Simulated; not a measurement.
Start from SrO in the rock salt structure (space group Fm-3m, No. 225).

```xyz
2
Lattice="0.0000 2.5975 2.5975 2.5975 0.0000 2.5975 2.5975 2.5975 0.0000" Properties=species:S:1:pos:R:3 pbc="T T T"
Sr     0.0000     0.0000     0.0000
O      2.5975     2.5975     2.5975
```

Cartesian axes are those of the cell as printed.

Computed with PBE (PAW, spin-orbit coupling left out).

Before the change:

| Property | Value |
|---|---|
| Valley order | X along ⟨100⟩ 3.33 eV; Γ 3.79 eV |
| Valence-band top at Γ | 0.00, 0.00, 0.00 eV |
| Shortest interatomic distance | 2.597 Å |

Perturbation: compressive biaxial strain of 0.42 % in the plane normal to [111], as in epitaxy on a mismatched substrate; the out-of-plane cell vector and the atoms relax.

**Question.** What happens to the valley order?

**Answer.** The valley order (the lowest conduction-band minima on the path, energy above the VBM, named in the base's zone) becomes X along [010] 3.32 eV; Γ 3.82 eV (base: X along ⟨100⟩ 3.33 eV; Γ 3.79 eV).

**Question.** Predict the new valence-band top at Γ.

**Answer.** The valence-band top at Γ (three highest levels, from the VBM) becomes 0.00, 0.00, -0.02 eV (base: 0.00, 0.00, 0.00 eV).

**Question.** What does the calculation give for the shortest interatomic distance after the change?

**Answer.** The shortest interatomic distance drops by 0.005 Å (2.597 Å → 2.592 Å).

The levels and masses belong to the bands next to the band gap. Whether these cells are dynamically stable was not tested.
